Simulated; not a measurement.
A stack in vacuum: WS2 (1×1) on BP-ML (1×1), started at antiparallel, shifted by (1/3,2/3) (WS2 trigonal-prismatic (1H); BP-ML is planar boron phosphide; facing S atop P, held by symmetry; BP-ML a predicted or substrate-bound sheet, here free; layers strained to one cell).

Methods: PBE+D3(BJ) (plane waves to 420 eV, PAW); PBE+D3(BJ) with spin-orbit coupling (plane waves to 420 eV, PAW); HSE06 (plane waves to 420 eV, PAW). Geometries and values that name no level are of the first. Values not marked SOC have no spin–orbit coupling. Its k-point mesh 12×12×1, Fermi–Dirac width 0.01 eV. HSE06 ran on meshes of its own (9×9×1); its edges and gaps are taken over the mesh and over extra points off it, mostly where PBE has its edges. A dipole correction is on.

Problem. Predict its spacing, binding, gap and band alignment.

Solution. The gap between facing atomic planes is 3.60 Å, the step of the vacuum level across the stack (top less bottom) is +0.09 eV and the in-plane strain of WS2 against the same sheet relaxed alone comes out as +1.5 %. The interaction energy of the frozen layers is -18.9 meV/Å². The interaction energy without the D3 term at this geometry is +4.1 meV/Å², the PBE gap over the mesh and listed points off it comes out as 0.82 eV, direct and the valence and conduction edges under the vacuum level of the lower face is 5.12 and 4.30 eV. The HSE06 gap at the same geometry is 1.24 eV, the PBE+SOC gap at the same geometry is 0.82 eV and the valence and conduction offsets, upper less lower, from the shift of the potential inside the sheets comes out as -0.46 and +0.31 eV. The pair of offsets from the separate layers' vacuum levels comes out as -0.58 and +0.18 eV and the alignment is type I (straddling).
